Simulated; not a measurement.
# A computed series for RbCl: response to strain

Base system: RbCl in the rock salt structure (space group Fm-3m, No. 225; a = 6.6138 Å). Axes: x, y, z lie along the cube axes.

Strains are applied to the cell and any free atomic positions relax; under biaxial strain the out-of-plane vector relaxes too; under stress the whole cell relaxes.

Calculations: r2SCAN (plane waves to 500 eV, PAW, spin-orbit coupling left out).

```json
[
 {"change": "base", "band gap": "5.55 eV", "space group": "Fm-3m (No. 225)", "electron mass": "0.43 mₑ (at Γ)"},
 {"change": "biaxial strain −3.15 %, plane normal [001], relaxed out of plane", "band gap": "5.70 eV", "space group": "I4/mmm (No. 139)", "electron mass": "0.39 mₑ out of plane, 0.44 mₑ in plane (at Γ)"},
 {"change": "biaxial strain −2.39 %, plane normal [111], relaxed out of plane", "band gap": "5.58 eV", "space group": "R-3m (No. 166)", "electron mass": "0.43 mₑ (at Γ)"},
 {"change": "biaxial strain −2.12 %, plane normal [111], relaxed out of plane", "band gap": "5.58 eV", "space group": "R-3m (No. 166)", "electron mass": "0.43 mₑ (at Γ)"},
 {"change": "isotropic strain −5.71 %", "band gap": "6.18 eV", "space group": "Fm-3m (No. 225)", "electron mass": "0.40 mₑ (at Γ)"},
 {"change": "isotropic strain −0.84 %", "band gap": "5.63 eV", "space group": "Fm-3m (No. 225)", "electron mass": "0.43 mₑ (at Γ)"},
 {"change": "isotropic strain −0.58 %", "band gap": "5.61 eV", "space group": "Fm-3m (No. 225)", "electron mass": "0.43 mₑ (at Γ)"},
 {"change": "uniaxial strain ε_zz = +0.51 %", "band gap": "5.53 eV", "space group": "I4/mmm (No. 139)", "electron mass": "0.43 mₑ (at Γ)"},
 {"change": "uniaxial strain ε_zz = +2.85 %", "band gap": "5.45 eV", "space group": "I4/mmm (No. 139)", "electron mass": "0.42 mₑ along z, 0.45 mₑ across (at Γ)"},
 {"change": "uniaxial stress, 2 GPa tension along z", "band gap": "5.23 eV", "space group": "I4/mmm (No. 139)", "electron mass": "0.40 mₑ along z, 0.50 mₑ across (at Γ)"}
]
```

Masses are band curvatures over ±0.01 Å⁻¹ around the edge. Beyond what the load breaks, stability against distortions was not tested.

The program is a code for electronic structure.
